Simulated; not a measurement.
BaO2 (I4/mmm, No. 139), treated with PBE-D4 (plane waves, PAW).

Run with plane-wave cutoff 500 eV, scalar-relativistic PAW data made under PBE.

Computed at the level's own relaxed cell.

Question: Predict the volume per atom, lattice parameter a and c axis length.

Answer: 
- volume per atom: 16.57 Å³/atom
- lattice parameter a: 3.810 Å
- c axis length: 6.851 Å

Spin–orbit coupling is not included.
